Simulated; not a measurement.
**InP: band gap against strain**

InP (zinc blende, F-43m, 26.457 Å³/atom at rest) under an equal strain ε in the (001) plane with the normal axis free, as in a coherent film. PBE in a plane-wave DFT program (PAW, default set), 420 eV, 10×10×10 Γ-centred mesh, Fermi-Dirac smearing 0.05 eV; ions are relaxed within the symmetry of each cell. Gaps are the smallest over the k-mesh and a band path, without spin-orbit coupling; in all rows the valence edge lies at Γ and the conduction edge at Γ.

Here s stands for strain and Eg for gap.

| strain (%) | gap (eV) |
|---|---|
| 0.00 | 0.442 |
| 0.50 | 0.386 |
| 1.00 | 0.330 |
| 1.50 | 0.275 |
| 3.00 | ? |

Using a straight line, estimate the missing Eg at s = 3.00 from the other rows, showing the fit.

Means: s 0.75000, Eg 0.3583. About the means, the sum of products is -0.13925 and the sum of squares of s is 1.2500; the slope is their ratio. Least squares gives Eg = 0.4418 - 0.11140·s. Residuals (row less fit): 0.0002, -0.0001, -0.0004, 0.0003; standard error 0.0004 (degrees of freedom: 2). Over these rows the gap moves by -11 ± 0.03 eV per unit strain. At the withheld row, Eg = 0.4418 - 0.11140 × 3.0 = 0.1076 eV. The calculation gives 0.115 eV, 0.0074 eV above the prediction (2.3 % of the range of Eg in the table). The row lies outside the fitted rows, so this is an extrapolation. The fitted rows scatter only by rounding.

One order more, fitted to all 7 runs of the series, follows each within 0.001, so the miss is the next term of a smooth law. Spin-orbit coupling is left out, which can shift this property for InP. Rows are the converged runs of the series near zero and its far end; series whose fitted rows scatter by over a few per cent of the range, as at a crossing or softening among them, aren't shown in this form. Most that stay on the fit to the last digits aren't either.
